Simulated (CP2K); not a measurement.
Band structure of the (001) slab of Hf (cut from a parent of space group no. 194; 4 atoms in the cell).

```
CELL_PARAMETERS angstrom
      3.24250     0.00000     0.00000
     -1.62125     2.80809     0.00000
      0.00000     0.00000    19.56760
ATOMIC_POSITIONS crystal
  Hf 0.33333 0.66667 0.30663
  Hf 0.66667 0.33333 0.43554
  Hf 0.33333 0.66667 0.56446
  Hf 0.66667 0.33333 0.69337
```

Computed with PBE, GPW, DZVP-MOLOPT-SR-GTH basis, GTH-PBE potentials (GTH_POTENTIALS) (CP2K 2026.2).

Settings: CUTOFF = 500 Ry; REL_CUTOFF = 50 Ry; SMEAR/METHOD = GAUSSIAN; SIGMA = 0.05 eV; KPOINTS/SCHEME = MONKHORST-PACK 9 9 1; XC_FUNCTIONAL = PBE; Hf/BASIS_SET = DZVP-MOLOPT-SR-GTH; Hf/POTENTIAL = GTH-PBE-q12; METHOD = GPW; EPS_DEFAULT = 1e-10; EXTRAPOLATION = USE_GUESS; NGRIDS = 5; SCF_GUESS = ATOMIC; EPS_SCF = 1e-06.

The starting cell comes from a database of computed structures (which also holds hypothetical and non-ambient phases and stackings), without a prior relaxation at this level. The slab is cut from that crystal, and its faces are unrelaxed. Its lattice was rescaled in the plane by a random factor within 2.5 % of one. Spin-orbit coupling is off. Values carry the incompleteness of an atom-centred basis.

Levels in eV from the Fermi level, bands 20 to 25:
| point | 20 | 21 | 22 | 23 | 24 | 25 |
|---|---|---|---|---|---|---|
| Γ | -3.85 | 0.00 | 0.07 | 0.48 | 0.69 | 1.09 |
| M | -2.62 | -1.68 | -1.20 | -1.02 | 0.18 | 0.46 |
| K | -1.55 | -1.50 | -1.11 | -1.11 | -0.12 | -0.12 |

Bands cross the Fermi level along this path, so the cell is metallic at this level.

Higher empty bands are left out: an atom-centred basis made for the valence describes them poorly.
